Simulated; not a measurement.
fcc Pb (0 0 1) on diamond (0 0 1) (film strained to the substrate, started from cuts of the bulks and a machine-learned relaxation)

A periodic stack without vacuum, fcc Pb (0 0 1) on diamond (0 0 1) (film strained to the substrate, started from cuts of the bulks and a machine-learned relaxation): substrate slab C32, film Pb4, surface cells [[0, -1], [2, 1]] and [[1, 0], [1, 1]], film strained by +0.2 and +0.2 %, outermost planes C/C and Pb/Pb as cut, which need not be the usual terminations and can put a slab off its formula.

The start was prepared with a machine-learned potential, and the result is one local minimum, with the in-plane cell held and forces under 0.04 eV/Å; the film can end far from its bulk form.

The numbers are results of PBE (plane waves to 420 eV, PAW), not measurements. Spin–orbit coupling is left out; the runs are not spin-polarised. Its k-point mesh 9×9×1, Fermi–Dirac width 0.05 eV.

* **interface area**: 12.8 Å²
* **period**: 25.00 Å
* **gaps between the outermost planes at the two interfaces**: 2.14 and 2.13 Å
* **C–Pb contacts across the interfaces within 1.22 times the sum of covalent radii**: 4, mean 2.53 Å
* **hole barrier (PBE)**: 0.31 eV
* **electron barrier (PBE)**: 3.81 eV

```xyz
36
Lattice="3.5715 0.0000 -0.0249 0.0000 3.5716 0.0040 -0.6213 0.4743 25.0084" Properties=species:S:1:pos:R:3 pbc="T T T"
C     -0.1201     3.6080     1.9059
C      1.6662     1.8236     1.8410
C      1.0972     0.5869     1.0993
C      2.2219     3.0620     1.0979
C      1.6783     3.6078     3.6624
C     -0.1068     1.8216     3.7194
C      2.6127     0.9810     2.7790
C      0.7321     2.6646     2.7940
C     -0.0944     3.6058     5.4845
C      1.6912     1.8199     5.4685
C      0.7954     0.9222     4.5814
C      2.5745     2.7195     4.5710
C      1.7040     3.6035     7.2562
C     -0.0819     1.8181     7.2686
C      2.5921     0.9279     6.3550
C      0.8031     2.7100     6.3694
C     -0.0674     3.6035     9.0556
C      1.7149     1.8140     9.0411
C      0.8175     0.9238     8.1524
C      2.6031     2.7100     8.1439
C      1.7325     3.5937    10.8291
C     -0.0598     1.8194    10.8395
C      2.6158     0.9219     9.9276
C      0.8299     2.7076     9.9405
C      0.0038     3.6481    12.6310
C      1.6944     1.7601    12.6170
C      0.8423     0.9201    11.7017
C      2.6287     2.7052    11.7375
C      2.0854     3.2487    14.3015
C     -0.3609     2.1535    14.3217
C      2.6407     0.9171    13.5554
C      0.8556     2.7044    13.5191
Pb     2.7440     0.7436    18.9871
Pb     0.8960     2.5537    16.4509
Pb     2.7716     0.6863    23.9571
Pb     0.9566     2.5217    21.4214
```
